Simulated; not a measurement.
# AlP, response to strain

Take AlP in the zinc blende structure (space group F-43m, No. 216; a = 5.508 Å) as the base. Axes: x, y, z lie along the cube axes.

Strains are applied to the cell and any free atomic positions relax; under biaxial strain the out-of-plane vector relaxes too; under stress the whole cell relaxes.

Level of theory: PBE, no SOC.

Notes on the quantities. pressure: mean of the normal stresses, compression positive; energy relative to the base: free energy F.

| variant | gap character | pressure | energy relative to the base | band gap | smallest direct gap |
|---|---|---|---|---|---|
| base | – | 0.0 kbar | 0 meV/atom | 1.63 eV | 3.09 eV |
| biaxial strain −2.70 %, plane normal [001], relaxed out of plane | indirect, Γ → X | 24.8 kbar | +13 meV/atom | 1.40 eV | 3.22 eV |
| biaxial strain −0.37 %, plane normal [001], relaxed out of plane | indirect, Γ → X | 3.2 kbar | +0.2 meV/atom | 1.60 eV | 3.11 eV |
| biaxial strain −3.22 %, plane normal [110], relaxed out of plane | indirect, Γ → X | 38.0 kbar | +24 meV/atom | 1.09 eV | 3.05 eV |
| biaxial strain −0.87 %, plane normal [110], relaxed out of plane | indirect, Γ → X | 10.1 kbar | +1.7 meV/atom | 1.53 eV | 3.13 eV |
| biaxial strain +1.80 %, plane normal [111], relaxed out of plane | indirect, Γ → F | -20.9 kbar | +7.5 meV/atom | 1.53 eV | 2.69 eV |
| uniaxial strain ε_xx = −5.84 % | indirect, Γ → M | 54.7 kbar | +29 meV/atom | 1.14 eV | 3.39 eV |
| uniaxial strain ε_yy = −0.66 % | indirect, Γ → M | 5.5 kbar | +0.4 meV/atom | 1.58 eV | 3.12 eV |
| uniaxial stress, 2 GPa tension along z | indirect, Γ → X | – | +2.8 meV/atom | 1.55 eV | 2.96 eV |
| uniaxial stress, 1 GPa tension along z | indirect, Γ → X | – | +0.7 meV/atom | 1.59 eV | 3.03 eV |

Beyond what the load breaks, stability against distortions was not tested. k-point labels follow each cell's own Brillouin zone.
